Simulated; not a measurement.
## The (21-31) surface of hcp Lu in its 1x1 cell, outermost plane spacing 0.19 Å in the ideal cut

Calculation: PBE (plane waves to 420 eV, PAW).

Set-up: 20 atoms, 10.3 Å thick at the start (thin: gaps and levels are the slab's own); mesh 6x5x1; 0.1 eV smearing; dipole correction on; all atoms relaxed; held to the start's symmetry, so lower structures may exist; no spin, no spin-orbit, no U.

```json
{
  "surface energy (mean of both faces)": "1.19 J/m^2",
  "surface_energy_before_relaxation": "1.24 J/m²",
  "work_function_of_the_top_face": "3.03 eV",
  "energy_released_by_relaxation": "0.30 eV",
  "cost": "roughly 50 core-minutes"
}
```
